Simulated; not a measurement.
**LiFeP (space group P4/nmm, No. 129; non-magnetic)**

Space group P4/nmm, origin choice 1 (No. 129); a = 3.646 Å, b = 3.646 Å, c = 5.822 Å, α = 90.00°, β = 90.00°, γ = 90.00°

```json
[
 {"atom": "Li", "site": "2c", "symmetry": "4mm", "x": "0.5000", "y": "0.0000", "z": "0.3460"},
 {"atom": "Fe", "site": "2a", "symmetry": "-4m2", "x": "0.0000", "y": "0.0000", "z": "0.0000"},
 {"atom": "P", "site": "2c", "symmetry": "4mm", "x": "0.0000", "y": "0.5000", "z": "0.2071"}
]
```

Method: PBEsol (plane waves to 420 eV, PAW, spin-orbit coupling left out). k-mesh 13×13×8 (Γ-centred); smearing 0.05 eV (Fermi–Dirac).

| Item | Result |
|---|---|
| Volume per atom | 12.90 Å³ |
| Density | 4.02 g/cm³ |
| Band gap | zero |
| Total energy | -1798.013 eV/atom (σ→0; compares only within this code and set-up) |

Stability against distortions was not tested. Seeded moments were not kept for the base. The final runs are not spin-polarised.

The program is a quantum-chemistry and plane-wave code.
